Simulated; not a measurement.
A computed series for GaSb: response to strain

Take GaSb in the zinc blende structure (space group F-43m, No. 216; a = 6.1324 Å) as the base. Axes: x, y, z lie along the cube axes.

Strains are applied to the cell and any free atomic positions relax; under biaxial strain the out-of-plane vector relaxes too.

Calculations: plane-wave PAW DFT at the r2SCAN level (unnamed code 500 eV), scalar-relativistic without spin-orbit coupling.

Candidates:
(a) biaxial strain −2.50 %, plane normal [001], relaxed out of plane
(b) biaxial strain −3.00 %, plane normal [001], relaxed out of plane
(c) biaxial strain −2.00 %, plane normal [001], relaxed out of plane

Notes on the quantities. in-plane stress: mean in-plane stress (compression positive).

Order them by in-plane stress, lowest first.

(c) biaxial strain −2.00 %, plane normal [001], relaxed out of plane (+2.0 GPa), (a) biaxial strain −2.50 %, plane normal [001], relaxed out of plane (+2.5 GPa), (b) biaxial strain −3.00 %, plane normal [001], relaxed out of plane (+3.1 GPa)

Whether these cells are dynamically stable was not tested.
